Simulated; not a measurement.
Cost and result by functional for the surface energy of the (110) surface of rutile GeO2 in its 1x1 cell (cut with top plane O, bottom plane O), outermost plane spacing 1.22 Å in the ideal cut, in the program (plane waves, PAW). Single points on the PBE structure, on one kind of machine; costs are rough ratios of the slab run's core time (references not counted) to the cheapest single point. r2SCAN's cost holds its higher cutoff (500 against 420 eV). Differences are taken against HSE06 for comparison alone: no measured value is at hand, so the table doesn't rank accuracy. HSE06 ran on a coarser k-mesh, which lowers its cost and carries part of its shift.

Set-up: 24 atoms, Ge8O16, 12.0 Å thick at the start; mesh 9x4x1; 0.025 eV smearing; dipole correction on; all atoms relaxed; start symmetry kept, larger cells not searched; no spin, no spin-orbit, no U. These notes are the PBE run's.

```csv
functional,relative cost,surface energy (J/m²),less HSE06 (J/m²)
PBEsol,1,1.00,-0.03
LDA,1,1.24,0.21
RPBE,1,0.54,-0.49
r2SCAN,2,1.14,0.11
HSE06,8,1.03,0.00
PBE (the relaxed run's value),–,0.77,-0.26
```

The values span 0.70 J/m², while the single points' costs differ by a factor of roughly 8. Differences are of unrounded values.

The program is a quantum-chemistry and plane-wave code.
